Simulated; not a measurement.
The structure below was relaxed with DFT with r2SCAN, PAW potentials and a 500 eV plane-wave cutoff, spin-orbit coupling left out, earlier PAW set, at pressure 1.5 GPa.

```xyz
2
Lattice="2.9470 0.0000 0.0000 -1.4735 2.5522 0.0000 0.0000 0.0000 5.6901" Properties=species:S:1:pos:R:3 pbc="T T T"
Cd     0.0000     1.7015     4.2676
Cd     1.4735     0.8507     1.4225
```

**Question.** Find the space group and the Wyckoff positions.

**Answer.** Space group P6₃/mmc (No. 194); a = 2.947 Å, b = 2.947 Å, c = 5.690 Å, α = 90.00°, β = 90.00°, γ = 120.00°

```
atom  site  symmetry       x       y       z
----  ----  --------  ------  ------  ------
Cd      2d      -6m2  0.6667  0.3333  0.2500
```

Load acts through the strain it causes; cell and atoms are relaxed under it. Stability against distortions was not tested. The cell was made from Cd in the hcp (Mg type) structure (space group P6_3/mmc, No. 194; close-packed planes stacked along the Cartesian z axis) by this change: pressure 1.5 GPa. No dispersion term is included.
